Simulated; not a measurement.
Consider KTaO₃ in the cubic perovskite structure (space group Pm-3m, No. 221).

```
CELL_PARAMETERS angstrom
      3.95200     0.00000     0.00000
      0.00000     3.95200     0.00000
      0.00000     0.00000     3.95200
ATOMIC_POSITIONS crystal
  K  0.00000 0.00000 0.00000
  Ta 0.50000 0.50000 0.50000
  O  0.50000 0.00000 0.50000
  O  0.00000 0.50000 0.50000
  O  0.50000 0.50000 0.00000
```

Cartesian axes are those of the cell as printed.

Level of theory: LDA (PAW; 420 eV plane waves; without spin-orbit coupling).

Modification: every lattice vector is stretched by 3.00 %; the atoms stay on their cubic sites, where symmetry makes the forces vanish, so polar distortions are excluded.

Predict the stress tensor and what it implies for the stiffness.

Stress of the strained cell less that of the base (GPa, compression positive):
```
 -15.87    0.00    0.00
   0.00  -15.87    0.00
   0.00    0.00  -15.87
```

Then B = −ΔP/(ΔV/V₀) with ΔV/V₀ = 0.0927 gives secant stiffness values (nonlinear terms included at this strain): B ≈ 171 GPa.

As a check, the harmonic strain energy −½ V₀ Δσ:ε is 55 meV/atom; the computed energy rise is 62 meV/atom.

Whether these cells are dynamically stable was not tested.
